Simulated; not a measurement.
Structure of liquid or glassy (it is in mid-quench) Si$_{48}$N$_{60}$ (periodic cell): The frame is taken from the quench, at a set temperature of 2392 K (mean kinetic temperature of the ramp that ends there 2586 K), run with the CHGNet potential and a short-range wall. N atoms were pushed apart under 1.9 Å during the dynamics, to hinder bonds among them. The volume is set by the preparation, not predicted. It is a model cell: composition and starting density were chosen by hand, and all elements were melted together. Formal charges leave 12 electrons over. Levels lie close to the Fermi energy in this frame, and no moments were tried. The stretch lasted under a few ps.

```xyz
108
Lattice="10.7491 0.0000 0.0000 0.0000 10.7491 0.0000 0.0000 0.0000 10.7491" Properties=species:S:1:pos:R:3 pbc="T T T"
Si     3.4892     5.4924     4.9669
Si     3.0039    10.7280     4.3345
Si     7.2774     1.7294     2.6415
Si     8.9280     9.5399     4.7082
Si     0.3758     7.6781     3.3024
Si     8.0009     6.7872     2.8044
Si     9.3098     0.4337     7.3944
Si     2.4374     1.6471     2.1688
Si     4.4296     8.2149     5.0514
Si     6.1352     8.4628     9.0323
Si     2.5077     5.0251    10.1230
Si     7.2159     2.2965     7.0235
Si     6.0254     0.0664     4.9333
Si     8.2636     5.1604     8.7482
Si     9.1933     7.9104     8.3674
Si     3.0815     6.8381     2.4748
Si     0.9304     7.6765     8.9605
Si     7.3339     7.0885     6.1818
Si     9.3691     1.8352     4.6247
Si     5.7160     3.0555     1.2899
Si     8.2523     4.2471     0.7743
Si     9.6077     2.2583     9.3858
Si     2.2793    10.1978     0.7752
Si     9.8459     8.9316     1.7460
Si     4.5620     2.6471     4.2434
Si     2.2846     7.7396     0.1891
Si     2.2895     1.5407     9.0100
Si    10.5343     6.6375     5.9730
Si     5.9400     4.3647     6.7343
Si     4.8884     6.4477     0.3924
Si     3.1095     2.6002    10.6841
Si     6.0457     6.0151     4.4877
Si     7.7656    10.5460     0.0463
Si     6.3662     9.4385     2.5065
Si     3.2041     9.2740     8.6714
Si     3.6681     4.2866     1.9010
Si     3.0852     3.9066     7.4725
Si     0.0775     3.5355     1.2345
Si     5.5533     0.5198     8.1829
Si    10.3307    10.1946     9.8112
Si    10.0997     3.6419     6.4151
Si     1.2913     1.6505     5.8016
Si     7.4495     7.2740     0.3902
Si     2.9252     6.9532     7.7102
Si     5.4375     3.9108     9.8420
Si    10.7044     4.1365     4.1572
Si    10.2587     0.6946     1.8505
Si     1.6713     8.8832     6.2040
N      3.1834     1.1083     0.3647
N      4.5793     7.8971     8.4010
N      8.8229     1.5489     2.8330
N      5.1641     4.9584     1.3960
N     10.6496     4.3534     2.5870
N      8.5174     1.9586     8.3067
N      5.6183     7.2647     5.5491
N      1.6997     6.4499     9.9240
N      4.5453     9.9024     4.6902
N      7.1585     9.5842     4.1531
N      0.6184     7.7020     5.0872
N      2.5842     3.2338     9.1386
N      7.2878     3.3274     1.9927
N      2.5172    10.4072     2.7863
N      6.6508    10.4044     9.3288
N      3.0973     1.9535     4.4980
N      2.1197     1.9943     7.1472
N      3.5759     7.2489     1.0282
N      8.2559     5.7939     1.5184
N      6.3420     0.7820     6.6685
N      5.9577     7.2519    10.2835
N      1.8514     3.9806     0.8369
N      7.2267     0.2300     1.5810
N      0.5618     9.0103    10.1990
N      2.8594     5.2700     3.0172
N      1.6815     9.3254     7.9066
N      9.4535     0.2241     5.7098
N     10.2138     9.8548     3.2515
N      4.6855     3.6233     7.4899
N      1.7795    10.4485     5.3797
N      9.4469     9.7933     8.4093
N      6.1107     1.6109     4.1695
N      7.4430     5.4783     7.1596
N      0.3208     2.4914     4.7624
N      7.3230     8.2326     7.9892
N      8.9457     7.6496     5.9162
N      7.7553     6.3865     4.4223
N     10.6277     7.0259     7.5550
N     10.6144     4.9232     5.5012
N      5.5997     2.4522    10.5558
N      8.5114     2.8557     5.6406
N      6.9285     7.7789     1.9302
N      8.2866     9.0552     0.3118
N      4.0349     6.9981     4.0358
N      3.9764    10.7283     8.5853
N      3.1849     9.2627    10.4796
N      5.2622     4.2783     4.9672
N      4.5575     2.9324     2.5591
N      9.4426     7.7308     2.9028
N      0.3968     1.1593     9.4912
N      8.6349     6.9674     9.6054
N      3.2635     7.8812     6.2997
N      9.8094     3.9897     8.1561
N      9.5302     3.5618     0.0316
N      1.6031     7.6290     2.0367
N      3.2469     5.4671     7.1182
N      7.1044     4.3008     9.9101
N      9.2825     0.6811    10.7252
N      4.2986     5.3346    10.0312
N      0.6186     1.8800     2.0376
```

Computed with PBE, scalar-relativistic without spin-orbit coupling (plane waves to 420 eV, PAW). Sampling: the zone centre alone; Fermi-Dirac width 0.1 eV; no spin polarisation. One k-point is coarse where levels lie close to the Fermi energy, as here: forces can move by some tenths of an eV/Å on a denser mesh.

Question: What static pressure (without the ions' kinetic part) does the frame have on this sampling and cutoff?

Answer: 3.11 GPa

Question: Give the forces on the atoms.

Answer: 
```csv
atom,Fx,Fy,Fz
Si1,-1.55,-0.48,-1.75
Si2,1.88,2.05,-0.88
Si3,-3.51,-1.55,0.01
Si4,0.26,-1.09,-0.98
Si5,0.62,1.65,0.76
Si6,0.49,-0.18,1.05
Si7,-0.10,-0.08,1.90
Si8,-1.30,-2.10,2.02
Si9,-2.13,2.79,3.01
Si10,-2.76,0.47,0.45
Si11,1.43,-2.91,0.44
Si12,1.92,1.93,-1.01
Si13,1.17,-0.13,0.58
Si14,0.47,0.42,-0.31
Si15,-3.46,2.70,-3.31
Si16,-1.27,-0.52,5.64
Si17,-0.36,1.07,-4.42
Si18,0.57,1.17,3.69
Si19,-0.93,-2.88,-1.75
Si20,0.69,3.81,3.45
Si21,-4.80,1.27,1.02
Si22,5.41,2.27,4.59
Si23,-0.07,2.50,2.55
Si24,-2.23,2.85,-1.94
Si25,4.18,0.05,-0.86
Si26,-2.33,2.51,2.13
Si27,-4.57,-4.27,-6.47
Si28,-4.33,0.36,0.23
Si29,3.53,-1.88,-0.12
Si30,-0.08,-2.78,1.42
Si31,2.21,7.32,2.70
Si32,-0.70,-1.34,-3.12
Si33,-2.31,2.12,-2.01
Si34,1.91,0.08,-1.09
Si35,3.07,-0.59,0.73
Si36,-1.60,-0.09,0.93
Si37,-1.84,-4.66,1.45
Si38,2.93,-2.51,-0.90
Si39,0.17,-2.48,2.82
Si40,-1.52,5.79,-0.55
Si41,-4.19,-2.49,5.89
Si42,3.67,-3.99,-0.49
Si43,4.13,0.86,-1.79
Si44,3.45,2.26,0.05
Si45,-0.04,3.07,-2.87
Si46,1.89,-2.62,-6.08
Si47,-3.31,-2.08,0.82
Si48,2.01,0.47,-0.71
N49,-2.33,-4.68,2.37
N50,-3.91,2.51,-0.06
N51,8.30,-0.97,5.09
N52,1.09,1.21,0.41
N53,-1.57,2.82,2.78
N54,-5.18,-5.28,-6.30
N55,7.11,-2.30,3.75
N56,-1.55,1.56,1.71
N57,-0.28,0.52,0.76
N58,0.75,1.71,1.58
N59,3.47,2.00,-3.08
N60,0.59,3.25,0.97
N61,-1.51,-0.73,-1.45
N62,0.07,2.46,-5.01
N63,-1.11,-0.47,0.51
N64,-2.51,-3.01,0.75
N65,1.38,2.57,2.23
N66,5.52,-1.63,-1.16
N67,-0.46,-1.00,-3.83
N68,-0.17,-0.70,-0.67
N69,4.27,1.98,-0.07
N70,1.43,-0.06,-2.65
N71,-3.80,-0.01,2.78
N72,2.03,-6.56,1.21
N73,-0.13,-2.52,0.89
N74,-1.65,-1.15,-0.13
N75,-1.21,0.22,-1.45
N76,-0.55,1.24,-0.45
N77,2.17,-2.15,3.28
N78,-2.09,0.48,2.27
N79,0.62,-0.65,-1.23
N80,0.03,0.01,-1.62
N81,-2.64,0.13,-1.15
N82,-2.57,1.43,-1.19
N83,3.02,-1.70,-5.19
N84,0.93,2.07,-0.40
N85,-2.94,-2.33,-0.15
N86,0.53,1.59,5.83
N87,0.26,5.15,2.74
N88,-2.16,-2.58,-1.96
N89,1.48,0.57,1.12
N90,-2.30,2.18,3.26
N91,3.12,-5.35,1.24
N92,-1.64,-1.08,-4.88
N93,0.85,4.20,-1.80
N94,-1.19,-2.13,-0.97
N95,0.04,2.96,0.47
N96,-1.18,-0.85,-0.44
N97,0.98,-2.42,0.03
N98,2.12,0.43,-1.57
N99,0.33,-5.03,1.70
N100,-3.47,3.05,-2.37
N101,-0.09,0.82,-0.13
N102,3.54,-2.01,0.04
N103,-2.36,0.40,1.75
N104,-1.87,0.48,-1.51
N105,3.31,2.26,-0.69
N106,0.03,0.18,0.57
N107,-3.84,-3.07,-3.59
N108,2.13,1.87,-1.80
```
(forces in eV/Å)
